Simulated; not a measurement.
## (MgO)17/(ScN)1 rock salt (110) superlattice on MgO

A (110) superlattice of 17 layers of MgO and 1 of ScN (both in the rock salt type), in-plane lattice that of MgO; the cell holds Mg17O17Sc1N1.

Calculation: PBE (plane waves to 420 eV, PAW). Spin–orbit coupling is left out; PBE gaps are too small against experiment. Its k-point mesh 10×7×1, Fermi–Dirac width 0.01 eV.

- period: 27.26 Å
- in-plane lattice vector: 3.008 Å
- PBE gap of the superlattice over the mesh and listed points off it: 1.40 eV

```
CELL_PARAMETERS angstrom
      3.00776     0.00000     0.00000
      0.00000     4.25361     0.00000
      0.00000     0.00000    27.26050
ATOMIC_POSITIONS crystal
  Mg 0.00000 0.00000 0.99827
  O  0.00000 0.50000 0.00012
  Mg 0.50000 0.50000 0.05637
  O  0.50000 0.00000 0.05590
  Mg 0.00000 0.00000 0.11045
  O  0.00000 0.50000 0.11067
  Mg 0.50000 0.50000 0.16608
  O  0.50000 0.00000 0.16599
  Mg 0.00000 0.00000 0.22106
  O  0.00000 0.50000 0.22110
  Mg 0.50000 0.50000 0.27631
  O  0.50000 0.00000 0.27629
  Mg 0.00000 0.00000 0.33145
  O  0.00000 0.50000 0.33145
  Mg 0.50000 0.50000 0.38663
  O  0.50000 0.00000 0.38663
  Mg 0.00000 0.00000 0.44179
  O  0.00000 0.50000 0.44179
  Mg 0.50000 0.50000 0.49696
  O  0.50000 0.00000 0.49696
  Mg 0.00000 0.00000 0.55214
  O  0.00000 0.50000 0.55213
  Mg 0.50000 0.50000 0.60728
  O  0.50000 0.00000 0.60730
  Mg 0.00000 0.00000 0.66252
  O  0.00000 0.50000 0.66248
  Mg 0.50000 0.50000 0.71750
  O  0.50000 0.00000 0.71760
  Mg 0.00000 0.00000 0.77314
  O  0.00000 0.50000 0.77292
  Mg 0.50000 0.50000 0.82721
  O  0.50000 0.00000 0.82769
  Mg 0.00000 0.00000 0.88531
  O  0.00000 0.50000 0.88346
  Sc 0.50000 0.50000 0.94179
  N  0.50000 0.00000 0.94179
```
